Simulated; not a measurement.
# What uniaxial strain ε_xx = −0.76 % does to CoO

Consider CoO in the zinc blende structure (space group F-43m, No. 216; a = 4.3718 Å; ferromagnetic; a cell from a computed database, its experimental status unchecked; relaxed with 0.1 eV smearing). Axes: x, y, z lie along the cube axes.

Modification: uniaxial strain ε_xx = −0.76 %, all other strain components held at zero; the atoms relax in the strained cell.

Method: plane-wave PAW DFT at the PBEsol level (unnamed code 420 eV), no spin-orbit coupling. Settings: 23×23×23 k-points, 0.1 eV Fermi–Dirac smearing.

```tsv
quantity	base	changed	shift
space group	F-43m (No. 216)	I-4m2 (No. 119)	–
shortest interatomic distance	1.893 Å	1.888 Å	-0.005 Å
energy relative to the base (free energy F)	0 meV/atom	+0.2 meV/atom	+0.2 meV/atom
band gap	zero	zero	–
magnetic state	ferromagnetic	ferromagnetic	–
largest site moment	1.73 μB	1.67 μB	-0.06 μB
stress (xx, yy, zz, yz, xz, xy; compression positive)	–	(0.7, 0.6, 0.6, 0.0, 0.0, 0.0) GPa	–
```

Cost of the whole job for the changed cell (relaxation, final SCF and bands): roughly 2.3 core-minutes.

No phonon test of stability was made. No Hubbard U is applied and the magnetic state is the run's own (CoO ferromagnetic); small cells can't hold the antiferromagnetic order that many such compounds have, so gaps and moments can be off. This is a metallic state with a moment well below that of high-spin Co²⁺. The moment also hangs on the smearing: with 0.05 eV and 18×18×18 k-points, the relaxed unstrained cell has a = 4.351 Å and 1.54 μB on Co, a larger change than the strain makes, so the strain's shift in moment holds only for the 0.1 eV smearing used here. The base started in R3m and relaxed to F-43m at this level.
